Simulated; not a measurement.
Gap of zincblende AlN (F-43m) by level, biaxial stress in the (001) plane

AlN is modelled in the cubic space group F-43m (No. 216), the zinc blende structure, Pearson symbol cF8. Conventional cell: a = b = c = 4.3777 Å, α = β = γ = 90.00°. Al on 4a is surrounded by 4 N at 1.896 Å (tetrahedral). N on 4d is surrounded by 4 Al at 1.896 Å (tetrahedral). (Neighbours: up to the widest gap in distance over summed covalent radii, below 1.35, at either atom; cation-cation and far metal-metal contacts left out.)
(The calculation used a cell of 2 atoms; values per cell refer to that cell.)

Geometry: cell and atoms relaxed with PBEsol, then loaded (compression positive). The program gave the bands at 2 levels on these cells. SOC is spin-orbit coupling.

| Level | gap at -9.00 GPa (eV) | gap unloaded (eV) | gap at 4.50 GPa (eV) |
|---|---|---|---|
| PBE+SOC | 2.903 | 3.317 | 3.231 |
| r2SCAN+SOC | 3.500 | 3.931 | 3.845 |

### Question
Which carries over between levels, the gap or its change?

### Answer
Loaded minus unloaded: PBE+SOC -0.414 and -0.086 eV; r2SCAN+SOC -0.431 and -0.086 eV. The unloaded gaps spread over 0.614 eV and the shifts over 0.017 eV, so the levels agree better on the shift. Adding the shifts of PBE+SOC to the unloaded gap of r2SCAN+SOC gives 3.517 and 3.845 eV, against 3.500 and 3.845 eV computed.

 Gaps are resolved to about 0.01 eV; the mean electron masses of the levels agree within half at each load. Every relaxation keeps the zincblende phase, so a transition, a distortion that breaks the symmetry or fracture can't show.

AlN (F-43m) is not the form stable at room temperature and pressure; it is a metastable, high-pressure, high- or low-temperature or hypothetical form.
